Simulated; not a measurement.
Consider AlAs in the zinc blende structure (space group F-43m, No. 216; a = 5.677 Å).

The change: a fraction x = 0.5 of the Al sites is given to Ga, ordered in a cell of 8 atoms (starting symmetry Pmn2_1) and fully relaxed.

The other end (x = 1) is GaAs in the zinc blende structure (space group F-43m, No. 216): 22.73 Å³/atom, gap 0.97 eV.

Levels (PAW, earlier PAW set): r2SCAN (500 eV, scalar-relativistic without spin-orbit coupling); HSE06 (420 eV, no spin-orbit coupling).

The geometry is relaxed with r2SCAN.

r2SCAN band gap: 1.74 eV

Predict the band gap from HSE06.

The band gap increases by 0.32 eV (1.74 eV → 2.06 eV).

Single points use the geometry relaxed with r2SCAN. Each cell is one ordered arrangement of few atoms, which overstates ordering effects compared with a random alloy. Whether these cells are dynamically stable was not tested.
